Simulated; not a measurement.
We consider AlB2-type AlB2, described by PBE (plane waves, PAW).

Numerical settings: plane-wave cutoff 520 eV, 24×24×20 k mesh (along the axes of the cell as run), Fermi–Dirac smearing of a width set by the program, scalar-relativistic PAW data made under PBE.

Computed at the level's own relaxed cell.

Elastic tensor (GPa, Voigt notation, ions relaxed):

```
  552.5    99.0     5.8     0.0     0.0     0.0
   99.0   552.5     5.8     0.0     0.0     0.0
    5.8     5.8   379.3     0.0     0.0     0.0
    0.0     0.0     0.0    38.2     0.0     0.0
    0.0     0.0     0.0     0.0    38.2     0.0
    0.0     0.0     0.0     0.0     0.0   226.8
```

### Question
Work out the Voigt, Reuss and Hill averages of the bulk and shear moduli, Young's modulus and Poisson's ratio from the printed constants.

### Answer
K_V = [C11 + C22 + C33 + 2(C12 + C13 + C23)]/9 = [1484.3 + 2 × 110.6]/9 = 189.5 GPa. G_V = [1484.3 − 110.6 + 3 × 303.2]/15 = 152.2 GPa. From the compliances S = C⁻¹, K_R = 178.1 and G_R = 76.0 GPa. Hill means: K = 183.8, G = 114.1 GPa. E = 9KG/(3K + G) = 284 GPa, ν = (3K − 2G)/(6K + 2G) = 0.24, K/G = 1.61.

The computed numbers hold no vibrational or temperature effects.
